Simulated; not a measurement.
Relaxation of the outer planes of the (110) surface of zinc-blende GaAs in its 1x1 cell (cut with top plane As + Ga, bottom plane As + Ga), outermost plane spacing 2.03 Å in the ideal cut.

Method: PBE (plane waves to 420 eV, PAW).

Slab: 10 atoms, As5Ga5, 8.1 Å thick at the start (thin: gaps and levels are the slab's own); k 6x5x1, smearing 0.025 eV, dipole-corrected; all atoms relaxed; symmetry of the start imposed; no spin, no spin-orbit, no U.

```
plane    atoms  bulk spacing to the next (Å)  relaxed spacing (Å)  change (%)         rumpling (Å)
-----  -------  ----------------------------  -------------------  ----------  -------------------
1      Ga + As                         2.031                1.886        -7.1  0.69 (As outermost)
```
